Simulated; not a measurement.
Consider Au in the fcc (Cu type) structure (space group Fm-3m, No. 225; a = 4.083 Å; relaxed with 0.1 eV smearing). Axes: x, y, z lie along the cube axes.

Computed with an electronic-structure code, PBEsol, PAW, cutoff 420 eV, spin-orbit coupling left out.

Base values:

| Quantity | Value |
|---|---|
| Shortest interatomic distance | 2.887 Å |
| Pressure | 0.0 GPa |

Now apply this change: uniaxial strain ε_zz = −0.50 %, all other strain components held at zero, atoms relaxed at fixed cell.

Task: Predict the new shortest interatomic distance.

Result: The shortest interatomic distance decreases by 0.007 Å to 2.880 Å.

Task: Estimate the effect on the pressure.

Result: The pressure (mean of the normal stresses, compression positive) goes from zero to 0.9 GPa.

Task: Predict the new energy relative to the base.

Result: The energy stays essentially unchanged.

No phonon test of stability was made.
